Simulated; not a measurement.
**How far PBE and r2SCAN part for GaCuSe2, uniaxial strain ε_yy = −0.81 %**

Take GaCuSe2 in the chalcopyrite structure (space group I-42d, No. 122; a = 5.6719 Å, c = 11.2625 Å) as the base. Axes: x, y, z lie along a, b, c of the conventional cell.

(Cell as relaxed with PBE.)

Levels (PAW): PBE (420 eV, no spin-orbit coupling); r2SCAN (500 eV, no SOC).

Each level relaxes its own structure.

| base | PBE | r2SCAN |
|---|---|---|
| volume per atom | 22.64 Å³ | 21.82 Å³ |
| lattice parameter a | 10.718 bohr | 10.598 bohr |
| band gap | zero | 0.57 eV |

The change: uniaxial strain ε_yy = −0.81 %, all other strain components held at zero; the atoms relax in the strained cell.

```csv
quantity,PBE,r2SCAN
band gap,zero,(withheld)
shortest interatomic distance,4.578 bohr,(withheld)
"pressure (mean of the normal stresses, compression positive)",0.5 GPa,(withheld)
energy relative to the base (free energy F),+0.4 meV/atom,(withheld)
```

Problem. What does r2SCAN give?

Solution. 
- band gap, r2SCAN: 0.60 eV
- shortest interatomic distance, r2SCAN: 4.536 bohr
- pressure (mean of the normal stresses, compression positive), r2SCAN: 0.6 GPa
- energy relative to the base (free energy F), r2SCAN: +0.4 meV/atom

They disagree on the band gap; PBE's shortest interatomic distance lies 0.042 bohr above r2SCAN's (0.9 %); the two agree on the energy relative to the base. Neither level is exact; r2SCAN is the comparison here, not a measurement.

Whether these cells are dynamically stable was not tested. All final runs are without spin polarisation. Gaps under 0.05 eV, about the width of the smearing, are given as zero. A zero or small gap of GaCuSe2 can be the functional's error rather than a property of the material.
